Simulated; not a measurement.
The reference is WSe$_{2}$ in the 2H-MoS2 type structure (space group P6_3/mmc, No. 194; a = 3.279 Å, c = 12.786 Å; layered, stacked along the Cartesian z axis).

Calculations: PBE-D3(BJ), spin-orbit coupling left out, earlier PAW set.

Before the change:

The c/a ratio comes out as 3.899 and the band gap is 0.87 eV.

Modification: the layers are restacked (two layers a cell, second turned by 180° and shifted by a/√3 one way, start P6_3/mmc; a/√3 is a third of the long diagonal of a hexagonal layer's cell, and shifts in brackets are in units of the in-plane vectors) and relaxed.

Starting cell:

```
CELL_PARAMETERS angstrom
     -1.63949    -2.83969     0.00000
     -1.63949     2.83969     0.00000
      0.00000     0.00000   -12.78582
ATOMIC_POSITIONS crystal
  Se 0.66667 0.33333 0.00000
  W  0.33333 0.66667 0.86827
  Se 0.66667 0.33333 0.73654
  Se 0.66667 0.33333 0.50000
  W  0.00000 0.00000 0.36827
  Se 0.66667 0.33333 0.23654
```

Task: How does this affect the energy relative to the base, c/a ratio and band gap?

Result: The energy rises by 36 meV/atom; the c/a ratio goes up by 0.3534, from 3.899 to 4.253; the band gap goes up by 0.36 eV to 1.23 eV.

Spin-orbit coupling, missing from the scalar runs, can matter with W. Whether these cells are dynamically stable was not tested.
